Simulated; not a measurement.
Au on monolayer 1H MoS2, one in a 3x3 cell, energies for each (79.0 Å²). Energies are against an atom of fcc Au, without zero-point or thermal terms; each row is named by its start.

Host crystal: monolayer 1H MoS2, with a band gap (PBE, scalar-relativistic without spin-orbit coupling).

Computed with PBE (plane waves to 420 eV, PAW).

Problem. Which site binds most strongly?
(A) hollow S-S-S
(B) over Mo at depth 1.6 Å
(C) top S

Solution. C, top S. Adsorption energies: top S 2.36 eV; hollow S-S-S 2.42 eV; over Mo at depth 1.6 Å 2.52 eV.
